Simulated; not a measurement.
## CO on the 1x1 (111) surface of fcc Pt, one in a 1x1 cell, started at the site 'top Pt'

Calculation: PBE (plane waves to 420 eV, PAW).

Model: 6-atom slab, 6.9 Å thick at the start under the adsorbate (thin: gaps and levels are the slab's own), 12x12x1 mesh, Fermi-Dirac 0.1 eV, dipole correction, 2 atoms held, the rest relaxed; held to the start's symmetry, so lower structures may exist; no spin, no spin-orbit, no U, no dispersion correction. At the end it is bonded to Pt. In PBE it is, or lies within 0.03 eV of, the lowest of the starts that converged.

* **adsorption energy against CO(g)**: -0.90 eV
* **work function of the top face**: 5.54 eV
* **change of the work function**: -0.14 eV
* **change of the step from the bottom to the top vacuum level, against the clean slab**: -0.20 eV
* **height of the binding atom over the mean of the host atoms within 0.3 Å of the top one**: 1.852 Å
* **distances from the binding atom (C) to host atoms, each atom of the cell counted once at its nearest periodic image**: Pt at 1.85 Å, Pt at 4.51 Å, Pt at 6.72 Å
* **largest move of a host atom**: 0.10 Å
* **cost**: around 70 core-seconds (rough)

A negative adsorption energy means that the adsorbate is more stable on the surface than in its reference.
